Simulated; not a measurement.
Starting geometry of a relaxation of a model of amorphous Si$_{20}$Hf$_{4}$O$_{48}$, as a machine-learned potential (CHGNet) left it. It is a model cell: composition and starting density were chosen by hand, and all elements were melted together.

```yaml
crystal:
  lattice:
    - [10.17734, 0.00000, 0.00000]
    - [0.00000, 10.17734, 0.00000]
    - [0.00000, 0.00000, 10.17734]
  atoms:
    - { symbol: Si, position: [0.24515, 0.86460, 0.09010] }
    - { symbol: Si, position: [0.16908, 0.39481, 0.15738] }
    - { symbol: Si, position: [0.34508, 0.59313, 0.67440] }
    - { symbol: Si, position: [0.54146, 0.21578, 0.37902] }
    - { symbol: Si, position: [0.27201, 0.35461, 0.85823] }
    - { symbol: Si, position: [0.71716, 0.23823, 0.62761] }
    - { symbol: Si, position: [0.70804, 0.25239, 0.11980] }
    - { symbol: Si, position: [0.09066, 0.86609, 0.32621] }
    - { symbol: Si, position: [0.61352, 0.70116, 0.33524] }
    - { symbol: Si, position: [0.76944, 0.73462, 0.08105] }
    - { symbol: Si, position: [0.89513, 0.45332, 0.52418] }
    - { symbol: Si, position: [0.88241, 0.49116, 0.20785] }
    - { symbol: Si, position: [0.57897, 0.91549, 0.77085] }
    - { symbol: Si, position: [0.79362, 0.00813, 0.96400] }
    - { symbol: Si, position: [0.82196, 0.85193, 0.46398] }
    - { symbol: Si, position: [0.17545, 0.13702, 0.68036] }
    - { symbol: Si, position: [0.56285, 0.34106, 0.88165] }
    - { symbol: Si, position: [0.29231, 0.86518, 0.79714] }
    - { symbol: Si, position: [0.90174, 0.01232, 0.69169] }
    - { symbol: Si, position: [0.55147, 0.94629, 0.47418] }
    - { symbol: Hf, position: [0.68291, 0.60610, 0.76664] }
    - { symbol: Hf, position: [0.22096, 0.37748, 0.44982] }
    - { symbol: Hf, position: [0.33541, 0.65793, 0.32861] }
    - { symbol: Hf, position: [0.28836, 0.10845, 0.28857] }
    - { symbol: O, position: [0.17435, 0.74824, 0.39398] }
    - { symbol: O, position: [0.24046, 0.37764, 0.01639] }
    - { symbol: O, position: [0.73964, 0.71546, 0.43499] }
    - { symbol: O, position: [0.16973, 0.24542, 0.80064] }
    - { symbol: O, position: [0.65144, 0.21131, 0.26571] }
    - { symbol: O, position: [0.64280, 0.74434, 0.18426] }
    - { symbol: O, position: [0.66998, 0.30241, 0.76539] }
    - { symbol: O, position: [0.30851, 0.54015, 0.52118] }
    - { symbol: O, position: [0.93500, 0.86903, 0.35542] }
    - { symbol: O, position: [0.02600, 0.09745, 0.64126] }
    - { symbol: O, position: [0.51962, 0.57436, 0.33810] }
    - { symbol: O, position: [0.52209, 0.97640, 0.62732] }
    - { symbol: O, position: [0.58408, 0.26422, 0.02087] }
    - { symbol: O, position: [0.33516, 0.74924, 0.15756] }
    - { symbol: O, position: [0.31113, 0.01039, 0.12623] }
    - { symbol: O, position: [0.44437, 0.87474, 0.84564] }
    - { symbol: O, position: [0.16670, 0.26419, 0.25663] }
    - { symbol: O, position: [0.57956, 0.49517, 0.89869] }
    - { symbol: O, position: [0.70575, 0.96226, 0.43556] }
    - { symbol: O, position: [0.24296, 0.49349, 0.26444] }
    - { symbol: O, position: [0.47465, 0.05997, 0.38492] }
    - { symbol: O, position: [0.87310, 0.64391, 0.16482] }
    - { symbol: O, position: [0.80505, 0.14162, 0.05518] }
    - { symbol: O, position: [0.59275, 0.24436, 0.52517] }
    - { symbol: O, position: [0.10343, 0.86284, 0.16604] }
    - { symbol: O, position: [0.02017, 0.44081, 0.14223] }
    - { symbol: O, position: [0.24890, 0.00158, 0.72438] }
    - { symbol: O, position: [0.24276, 0.20987, 0.55132] }
    - { symbol: O, position: [0.83851, 0.30631, 0.55332] }
    - { symbol: O, position: [0.49861, 0.80823, 0.40482] }
    - { symbol: O, position: [0.16033, 0.00378, 0.37696] }
    - { symbol: O, position: [0.76604, 0.09019, 0.65705] }
    - { symbol: O, position: [0.82661, 0.54448, 0.63688] }
    - { symbol: O, position: [0.21279, 0.84535, 0.93496] }
    - { symbol: O, position: [0.41693, 0.29074, 0.83719] }
    - { symbol: O, position: [0.81367, 0.88790, 0.06568] }
    - { symbol: O, position: [0.86765, 0.48160, 0.36652] }
    - { symbol: O, position: [0.27656, 0.73827, 0.69896] }
    - { symbol: O, position: [0.05619, 0.43542, 0.52319] }
    - { symbol: O, position: [0.89264, 0.87483, 0.60691] }
    - { symbol: O, position: [0.77478, 0.39552, 0.13829] }
    - { symbol: O, position: [0.66890, 0.79573, 0.72379] }
    - { symbol: O, position: [0.90920, 0.99762, 0.85117] }
    - { symbol: O, position: [0.40152, 0.28516, 0.34602] }
    - { symbol: O, position: [0.65310, 0.00638, 0.88241] }
    - { symbol: O, position: [0.75505, 0.67194, 0.93792] }
    - { symbol: O, position: [0.26722, 0.49320, 0.77715] }
    - { symbol: O, position: [0.50193, 0.59472, 0.67764] }
```

The numbers are results of PBE, scalar-relativistic without spin-orbit coupling (plane waves to 420 eV, PAW), not measurements. Sampling: the zone centre alone; Fermi-Dirac width 0.02 eV; no spin polarisation. The cell may change its volume and shape.

Bonds are counted up to Si-Si 2.60 Å, Si-Hf 2.89 Å, Si-O 1.90 Å, Hf-Hf 3.34 Å, Hf-O 2.65 Å, O-O 1.58 Å. Two cations that share two anions don't count as bonded, nor two that share one unless they lie closer than Si-Si 2.38 Å, Si-Hf 2.81 Å, Hf-Hf 3.25 Å.

### Question
What does the relaxation do?

### Answer
The energy falls by 22 meV/atom in 12 steps, and the largest force component goes from 0.35 to 0.029 eV/Å. Self-consistency was reached. The volume changes by +2.9 %, to 1084.4 Å³ (the energy change holds a step of up to some meV/atom where a fresh plane-wave basis is taken at the new cell). Stress components of up to 0.0 GPa stay. Mean coordination at one set of cut-offs (metal atoms count anions alone where O, N, F or Cl are present): Si 4.00 to 4.00, Hf 5.50 to 5.75, O 2.12 to 2.15.

### Question
How do the atoms move (Å, apart from the cell's own change and a common shift)?

### Answer

```tsv
atom	dx	dy	dz
O31	0.10	0.51	-0.05
O66	-0.38	-0.24	-0.06
O56	0.10	0.35	0.22
O47	-0.21	-0.23	0.23
O72	-0.06	-0.36	-0.05
O64	-0.26	0.21	0.08
O29	-0.15	0.30	0.04
O28	0.28	-0.16	-0.03
O42	-0.15	0.16	0.23
O51	-0.03	-0.17	-0.26
Hf24	-0.07	-0.03	0.30
O69	0.07	-0.28	0.08
O54	0.11	0.27	-0.06
O39	-0.04	-0.14	0.25
O36	0.25	0.13	0.06
O46	0.05	-0.19	-0.20
O40	-0.09	0.26	-0.01
O35	-0.06	0.26	0.01
O65	0.16	-0.16	-0.11
O52	-0.13	-0.14	-0.15
Si20	0.14	0.19	-0.05
O62	0.19	-0.10	0.11
O33	0.08	-0.19	0.11
O71	-0.02	-0.19	-0.14
Si17	0.02	0.22	0.04
O59	0.18	0.11	-0.08
O53	-0.06	0.04	-0.21
Si14	-0.04	-0.18	0.12
O68	-0.07	0.07	0.19
Si6	0.06	0.21	-0.01
O50	0.06	-0.18	-0.08
Si19	-0.05	0.18	0.10
Hf21	-0.15	-0.13	-0.04
O60	0.08	-0.18	0.03
O43	0.09	0.13	-0.12
Si12	0.06	-0.11	-0.15
Si4	-0.09	0.13	0.11
Si5	0.15	-0.09	-0.08
O37	0.14	0.06	-0.11
O58	-0.01	0.18	-0.03
O70	0.06	-0.06	-0.16
Hf23	-0.08	-0.11	-0.13
O45	0.07	0.16	0.05
O38	-0.08	-0.09	-0.13
Si16	-0.01	-0.15	-0.08
O55	-0.12	-0.03	0.11
Si10	0.08	-0.12	-0.07
Si9	-0.04	0.16	-0.01
O27	-0.06	0.15	-0.02
O30	0.09	-0.11	-0.07
O25	0.12	0.07	0.03
O48	0.01	0.04	0.13
O26	0.11	-0.08	-0.02
O67	-0.03	0.06	0.12
O44	-0.11	-0.08	0.02
Si2	0.01	-0.13	-0.01
O34	0.00	-0.01	0.13
Si3	0.02	-0.13	0.00
O61	0.04	0.07	-0.09
O63	-0.10	-0.05	-0.02
O57	-0.08	0.01	-0.07
O32	-0.07	0.03	-0.07
O41	0.09	-0.04	0.03
Si8	0.03	-0.03	0.09
Si15	-0.05	0.07	-0.02
Si11	-0.04	-0.01	-0.08
Hf22	-0.04	0.03	0.07
Si13	-0.04	-0.07	0.02
O49	0.00	-0.08	0.02
Si18	0.04	0.04	-0.06
Si1	-0.02	-0.02	0.04
Si7	-0.03	0.00	0.01
```
